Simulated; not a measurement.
Ni on monolayer 1H WS2, one in a 3x3 cell, energies for each (79.2 Å²). Energies are against an atom of fcc Ni, ferromagnetic, without zero-point or thermal terms; each row is named by its start.

Host crystal: monolayer 1H WS2, with a band gap (PBE, scalar-relativistic without spin-orbit coupling).

The numbers are results of PBE (plane waves to 420 eV, PAW), not measurements.

Set-up: 28 atoms; mesh 2x2x1; 0.01 eV smearing; dipole correction on; 1 atoms held, the rest relaxed; each run with such symmetry as its start has; spin-polarised, no spin-orbit, no U, no dispersion correction.

A negative adsorption energy means that the adsorbate is more stable on the surface than in its reference. Starts that drift may end in the same place. Heights count from the host atoms within 0.3 Å of the top one.

```
starting site            E_ads (eV)  height (Å)  nearest host atom (Å)  bonded to  change of the vacuum step (eV)  lateral drift (Å)  moment (μB)
-----------------------  ----------  ----------  ---------------------  ---------  ------------------------------  -----------------  -----------
top S                          3.30        1.95                 S 1.96          S                           -0.79                0.0          0.0
over W at depth 1.6 Å          1.69        0.96                 S 2.12    3 S + W                           -0.38                0.0          0.0
hollow S-S-S                   2.16        0.59                 S 2.06  3 S + 3 W                           -0.21                0.0          0.0
bridge S-S (span 3.2 Å)        1.69        0.96                 S 2.12    3 S + W                           -0.38                0.9          0.0
```
